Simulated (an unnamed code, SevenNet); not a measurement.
For Ta₂Si (I4/mcm, No. 140; start mp-2783), the machine-learned potential SevenNet-0 (trained on PBE and PBE+U data) gives:

| Quantity | Result |
|---|---|
| equilibrium lattice constant a | 6.162 Å |
| c axis length | 5.148 Å |
| formation enthalpy | -0.585 eV/atom |

Task: What does LDA (plane waves, PAW; the unnamed code) give for the same quantities?

Result: 
- lattice constant a: 6.092 Å (falls by 1.1 %)
- lattice parameter c: 5.010 Å (drops by 2.7 %)
- formation enthalpy: -0.586 eV/atom (moves by -0.001 eV/atom)

Changes are worked out from the printed values.

Unless a cell is named, each level is at its own relaxed cell (SevenNet-0 16.29, LDA 15.50 Å³/atom).

Levels without +SOC leave out spin–orbit coupling, which shifts energies and cells of such heavy elements.

Caveats: the relaxation could not lower the start's symmetry, so the cell can be a saddle point above a distorted one (SevenNet-0, LDA). The unnamed code's density-functional and Hartree–Fock values are scalar-relativistic unless marked +SOC, with PAW data made under PBE.

A start named mp-… is a Materials Project structure, which can be a computed phase never made.
